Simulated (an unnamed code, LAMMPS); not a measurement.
Ge well of 13 atomic layers along [001] in random Si0.3Ge0.7, interfaces graded over 8 layers

Cell 17.02 × 17.02 × 57.12 Å, Si161Ge559, 720 atoms. Prepared with Tersoff's 1989 multicomponent potential (SiCGe.tersoff) (LAMMPS): minimisation of the atomic positions in this fixed cell, where the potential's pressure is -3.2 GPa (under tension).

That structure was relaxed on in the same fixed cell with PBE, whose pressure there is close to zero, support functions at accuracy medium on the grid of 370 eV (unnamed code). Basis: localised support functions (accuracy medium) on a full density matrix. k-points: zone centre alone; occupations: Fermi-Dirac, 0.010 eV; spin polarisation not allowed. Spin-orbit coupling is left out.

Q: What does DFT change in the classical structure at fixed cell?

A: The energy falls by 0.5 meV an atom over 3 steps; atoms move by 0.027 Å root mean square, 0.06 Å at most.
```json
[
 {"quantity": "4-fold atoms (%)", "classical minimum": "100.0", "after DFT steps": "100.0"},
 {"quantity": "spread of bond angles (°)", "classical minimum": "0.9", "after DFT steps": "1.1"}
]
```
